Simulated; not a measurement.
The reference is SrTiO₃ in the cubic perovskite structure (space group Pm-3m, No. 221; a = 3.9070 Å). Axes: x, y, z lie along the cube axes.

Computed with r2SCAN, without spin-orbit coupling.

Strains are applied to the cell and any free atomic positions relax; under biaxial strain the out-of-plane vector relaxes too.

One change was made to it. Results:

The band gap increases by 0.04 eV to 2.30 eV; the shortest interatomic distance decreases by 0.117 Å to 1.837 Å; the pressure (mean of the normal stresses, compression positive) goes up by 14.62 GPa (-0.01 GPa → 14.61 GPa).

### Question
What was done to the base?
(A) biaxial strain −0.85 %, plane normal [001], relaxed out of plane
(B) uniaxial strain ε_xx = −5.97 %
(C) tensor shear ε_yz = +0.29 %
(D) biaxial strain −2.43 %, plane normal [001], relaxed out of plane

### Answer
B, uniaxial strain ε_xx = −5.97 %. For comparison, the band gap in the other runs: biaxial strain −0.85 %, plane normal [001], relaxed out of plane gives 2.26 eV; tensor shear ε_yz = +0.29 % gives 2.25 eV; biaxial strain −2.43 %, plane normal [001], relaxed out of plane gives 2.25 eV.

Stability against distortions was not tested. All final runs are without spin polarisation. Many cubic perovskites are stable only at high temperature; tilts and polar distortions were not tested.
